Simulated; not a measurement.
A structure of Pb(Se,Te) alloy cell Pb8Se5Te3 (rock salt start) off equilibrium:

```
CELL_PARAMETERS angstrom
      0.00000     6.34321     6.34321
      6.34101     0.00000     6.34321
      6.34101     6.34321     0.00000
ATOMIC_POSITIONS crystal
  Pb 0.00671 0.00671 0.99329
  Pb 0.00000 0.00000 0.50000
  Pb 0.00635 0.49365 0.99365
  Pb 0.00671 0.49329 0.50671
  Pb 0.49329 0.00671 0.99329
  Pb 0.49365 0.00635 0.50635
  Pb 0.50000 0.50000 0.00000
  Pb 0.49329 0.49329 0.50671
  Se 0.25000 0.25000 0.25000
  Se 0.25000 0.25000 0.75000
  Te 0.25000 0.75000 0.25000
  Se 0.25000 0.75000 0.75000
  Se 0.75000 0.25000 0.25000
  Te 0.75000 0.25000 0.75000
  Te 0.75000 0.75000 0.25000
  Se 0.75000 0.75000 0.75000
```

Level of theory: PBE (plane waves to 420 eV, PAW). No spin–orbit coupling. Its k-point mesh 4×4×4, Fermi–Dirac width 0.01 eV.

### Question
What forces act on the atoms (eV/Å, in the order given), and what is the pressure?

### Answer
```
atom      Fx      Fy      Fz
----  ------  ------  ------
Pb1    0.000   0.000  -0.106
Pb2    0.000   0.000   0.000
Pb3    0.118   0.000   0.000
Pb4    0.000  -0.106   0.000
Pb5    0.000   0.106   0.000
Pb6   -0.118   0.000   0.000
Pb7    0.000   0.000   0.000
Pb8    0.000   0.000   0.106
Se9    0.000   0.000   0.000
Se10   0.000   0.000   0.000
Te11   0.000   0.000   0.000
Se12   0.000   0.000   0.000
Se13   0.000   0.000   0.000
Te14   0.000   0.000   0.000
Te15   0.000   0.000   0.000
Se16   0.000   0.000   0.000
```

Pressure: 0.35 GPa.
